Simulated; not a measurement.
Start from Sn in the diamond structure (space group Fd-3m, No. 227; a = 6.567 Å).

Level of theory: r2SCAN (plane waves to 500 eV, PAW, no spin-orbit coupling).

Before the change:

* **Lattice parameter a**: 6.567 Å

Modification: a hydrostatic pressure of 15 GPa.

### Question
How does this affect the valley order?

### Answer
The valley order (the lowest conduction-band minima on the path, energy above the VBM, named in the base's zone) comes out as a point along ⟨100⟩, about 0.77 of the way from Γ to X, 0.47 eV; L along ⟨111⟩ 0.57 eV; Γ 0.98 eV.

### Question
What does the calculation give for the lattice parameter a after the change?

### Answer
The lattice parameter a falls by 0.4455 Å, from 6.567 Å to 6.121 Å.

The levels and masses belong to the bands next to the band gap. Load acts through the strain it causes; cell and atoms are relaxed under it. Whether these cells are dynamically stable was not tested. Diamond-structure (grey) tin turns to the denser white tin near room temperature already at ambient pressure; denser phases were not computed, and the cell at 15 GPa is a hypothetical one, far past the real transition.

The program is an electronic-structure code.
